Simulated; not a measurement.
The reference is BaSnO₃ in the cubic perovskite structure (space group Pm-3m, No. 221; a = 4.122 Å).

Modification: the cell is scaled by 0.9853 in all directions; the atoms relax in the strained cell.

Levels (PAW): PBEsol (420 eV, no spin-orbit coupling); r2SCAN (500 eV, no spin-orbit coupling); HSE06 (420 eV, spin-orbit coupling left out).

One geometry, relaxed with PBEsol, under each level:

```tsv
level	band gap	lowest conduction level above the VBM at special points	pressure
PBEsol	1.42 eV	Γ 1.42 eV; R 5.40 eV; X 5.48 eV; M 7.12 eV	7.50 GPa
r2SCAN	[?]	[?]	[?]
HSE06	3.23 eV	Γ 3.23 eV; R 7.20 eV; X 7.49 eV	–
```

### Question
Give the withheld r2SCAN results.

### Answer

- r2SCAN, band gap: 2.25 eV
- r2SCAN, lowest conduction level above the VBM at special points: Γ 2.25 eV; R 6.23 eV; X 6.30 eV; M 7.92 eV
- r2SCAN, pressure: 9.17 GPa

Single points use the geometry relaxed with PBEsol. Their cutoffs differ, which shifts pressures a little. HSE06 was sampled on its mesh, a few special points and the semilocal edge points, so its gap is an upper bound. Whether these cells are dynamically stable was not tested.
